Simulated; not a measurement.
Consider the following.

```
CsBr
1.0
    4.24203     0.00000    -0.03351
    0.00000     4.24203     0.00000
   -0.03351     0.00000     4.24203
Cs Br
1 1
Cartesian
  0.00000   0.00000   0.00000
  2.10426   2.12102   2.10426
```

No spin polarisation.

Calculations: unnamed code, PBEsol, PAW, cutoff 420 eV, no spin-orbit coupling. Settings: 8×8×8 k-points, 0.05 eV Fermi–Dirac smearing.

Task: Predict the gap character, band gap and electron mass.

Result: 
* **Gap character**: direct at Γ
* **Band gap**: 4.44 eV
* **Electron mass**: 0.29 mₑ (at Γ)

The cells carry an imposed strain or load. Masses are band curvatures over ±0.01 Å⁻¹ around the edge. No phonon test of stability was made. The cell was made from CsBr in the CsCl type structure (space group Pm-3m, No. 221) by this change: tensor shear ε_xz = −0.79 %.
